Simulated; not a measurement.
Fluorite PbF2 (high-temperature phase), treated with PBE-D3(BJ) (plane waves, PAW).

Run with plane-wave cutoff 500 eV, 10×10×10 k mesh, gaussian smearing 0.02 eV, scalar-relativistic PAW data made under PBE.

Cell (relaxed at this level; the run warned that an interatomic distance lies near a switch of the D3(BJ) dispersion term, which can move the cell):

```yaml
crystal:
  lattice:
    - [0.00000, 2.98163, 2.98163]
    - [2.98163, 0.00000, 2.98163]
    - [2.98163, 2.98163, 0.00000]
  atoms:
    - { symbol: Pb, position: [0.00000, 0.00000, 0.00000] }
    - { symbol: F, position: [0.25000, 0.25000, 0.25000] }
    - { symbol: F, position: [0.75000, 0.75000, 0.75000] }
```

**Question.** Predict the band gap.

**Answer.** 
band gap: 4.43 eV (on the SCF k mesh)

Spin–orbit coupling is not included; with these elements it can move the gap by several tenths of an eV or more.

Computed values are for the static lattice.
